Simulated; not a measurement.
# Pulling apart hcp Mg on a (0001) plane

A periodic column of 6 atoms of hcp Mg on a (0001) plane, 15.5 Å high with a cross-section of 8.86 Å², is opened rigidly by δ between two planes (Mg and Mg) that lie 2.59 Å apart in the crystal; no atom relaxes. E is the energy per area over the closed crystal. It reaches 1.09 J/m² at δ = 3.5 Å and 1.106 J/m² at 7 Å, which is taken as W, the work of separation into unrelaxed faces. Rose's binding relation, made for metals, has E = W·[1 - (1 + t)·exp(-t)] with t = δ/λ, so each row gives a t, and t should be a line through zero in δ. At large t a small error in W moves t much: 1 % in W is about 0.05 at t = 3. All values below come from PBE (plane waves to 420 eV, PAW). All rows share a 15×15×3 k mesh and Fermi-Dirac smearing of 0.1 eV (energies taken to zero smearing), without spin polarisation or spin-orbit coupling.

| δ (Å) | t | E (J/m²) |
|---|---|---|
| 0.30 | 0.48 | 0.092 |
| 0.45 | 0.71 | 0.176 |
| 0.60 | 0.95 | 0.271 |
| 0.80 | 1.27 | 0.401 |
| 1.00 | 1.59 | 0.522 |
| 1.70 | ? | ? |

Fit t against δ with a straight line, and predict the withheld value at δ = 1.70.

With u = δ - 0.63, the rows have u = -0.33000, -0.18000, -0.03000, 0.17000, 0.37000. Means: u 0, t 1.000. About the means, the sum of products is 0.48950 and the sum of squares of u is 0.30800; the slope is their ratio. Least squares gives t = 1.000 + 1.589·u. Residuals (row less fit): 0.004, -0.004, -0.002, 0.000, 0.002; standard error 0.004 (degrees of freedom: 3). The slope gives λ = 0.63 Å, and the line's value at δ = 0 is 0.00, where the relation has zero. The relation's largest opening stress is W/(e·λ) = 1.106/(2.718 × 0.63) × 10 = 6 GPa; the steepest step between computed openings has 6 GPa. At the withheld row, u = 1.07000, so t = 1.000 + 1.589 × 1.07000 = 2.700. The calculation gives 2.77, 0.070 above the prediction (3.1 % of the range of t in the table). The row lies outside the fitted rows, so this is an extrapolation.

 Openings of 0.15, 1.3, 2.2 and 2.8 Å were run too and aren't shown. Only series are tabulated where E rises all the way to W of 0.6 J/m² or more and the shown t lie near a line through zero, so the table doesn't show how often the relation holds.

In energy, the predicted t means E = 1.106 × [1 - (1 + 2.70)·exp(-2.70)] = 0.83 J/m², against 0.84 J/m² from the run.

Each row is one calculation, so residuals can be the form's limits or numerical noise.
